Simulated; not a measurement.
**HgTe: isotropic strain −1.20 %**

Start from HgTe in the zinc blende structure (space group F-43m, No. 216; a = 6.573 Å).

One thing is altered: the cell is scaled by 0.9880 in all directions; the atoms relax in the strained cell.

Computed with an electronic-structure code, r2SCAN, PAW, cutoff 500 eV, without spin-orbit coupling. Γ-centred 9×9×9 mesh, Fermi–Dirac width 0.05 eV.

Volume per atom: 34.24 Å³ (base 35.50 Å³)
Space group: F-43m (No. 216) (base F-43m (No. 216))
Shortest interatomic distance: 2.812 Å (base 2.846 Å)
Energy relative to the base (free energy F): +6.0 meV/atom
Pressure: 1.6 GPa (base 0.0 GPa)
Band gap: zero (base zero)

Final structure:

```
HgTe
1.0
    0.00000     3.24714     3.24714
    3.24714     0.00000     3.24714
    3.24714     3.24714     0.00000
Te Hg
1 1
Direct
  0.25000   0.25000   0.25000
  0.00000   0.00000   0.00000
```

Cost of the whole job for the changed cell (relaxation, final SCF and bands): roughly 40 core-seconds.

A case with no gap was solved on a k-mesh chosen for an insulator, which is coarse for it. With Hg and Te present, leaving out spin-orbit coupling can change the band edges. Stability against distortions was not tested. The final runs are not spin-polarised. The zero gap is a property of HgTe, a semimetal with inverted bands: the highest filled and lowest empty levels belong to one degenerate set at Γ, which isotropic strain doesn't split.
